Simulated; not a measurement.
The band gap in a series of structures.

Cell A: CsPbBr3 (cubic perovskite, Pm-3m, the high-temperature phase, here static and held undistorted by symmetry), 5 atoms in the cell, k-point mesh 6×6×6 on the run's own vectors.
```
CsPbBr3
1.0
    6.00148     0.00000     0.00000
    0.00000     6.00148     0.00000
    0.00000     0.00000     6.00148
Cs Pb Br
1 1 3
Direct
  0.00000   0.00000   0.00000
  0.50000   0.50000   0.50000
  0.50000   0.50000   0.00000
  0.00000   0.50000   0.50000
  0.50000   0.00000   0.50000
```

Cell B: CsPbBr3 (Pnma), 20 atoms in the cell, k-point mesh 4×4×3 on the run's own vectors.
```cif
data_Br12Cs4Pb4
_chemical_formula_sum 'Pb4 Cs4 Br12'
_space_group_name_H-M_alt 'Pnma'
_space_group_IT_number 62
_space_group_name_Hall '-P 2ac 2n'
_cell_length_a 8.52890
_cell_length_b 11.89375
_cell_length_c 8.26717
_cell_angle_alpha 90.000
_cell_angle_beta 90.000
_cell_angle_gamma 90.000
loop_
_atom_site_label
_atom_site_type_symbol
_atom_site_symmetry_multiplicity
_atom_site_Wyckoff_symbol
_atom_site_fract_x
_atom_site_fract_y
_atom_site_fract_z
_atom_site_occupancy
Pb1 Pb 4 a 0.00000 0.00000 0.00000 1
Cs1 Cs 4 c 0.05760 0.25000 0.48347 1
Br1 Br 8 d 0.29281 0.03864 0.20472 1
Br2 Br 4 c 0.01472 0.75000 0.07517 1
```

Computed with an electronic-structure code (plane waves, PAW), its PAW set soft_1, cutoff 420 eV, 500 eV for r2SCAN. The structures are at rest with PBE; other levels are single points on them. HSE06 runs on coarser k-point meshes, which give the PBE gaps of the finer ones within 0.03 eV. Neutral cells; Fermi-Dirac smearing of at most 0.05 eV in the solids, energies taken to zero width. The lattices are those relaxed with PBE, so at other levels the solids can be strained, which adds to the spread. Larger cells are relaxed from a start prepared with the learned potential CHGNet, on a coarser mesh till forces fall under 0.03 eV/Å, which some starts already meet. Cells are local rest points, mostly with their start's symmetry. The runs are scalar-relativistic, without spin-orbit coupling. A dispersion term ran beside these levels; it doesn't touch the electrons. Gaps are highest filled to lowest empty Kohn-Sham level on the run's k-point mesh, states of defects and surfaces included; edges off the mesh make the true gap smaller, and under 0.08 eV counts as none; a gap is called direct where the least direct separation is known to be within 0.02 eV of it, and one without that label isn't thereby indirect.

Task: What does PBE give for the band gap of each cell (eV)?

Result: 
```
system            PBE
------  -------------
A       1.79 (direct)
B                2.14
```

With PBE the value of B exceeds that of A by 0.35 eV.

Task: And at the other levels?

Result: 
```json
[
 {"system": "A", "r2SCAN": "2.17 (direct)", "HSE06": "2.41"},
 {"system": "B", "r2SCAN": "2.52", "HSE06": "2.80"}
]
```

With r2SCAN the value of B exceeds that of A by 0.35 eV. With HSE06 the value of B exceeds that of A by 0.39 eV.

The program is a code for electronic structure.
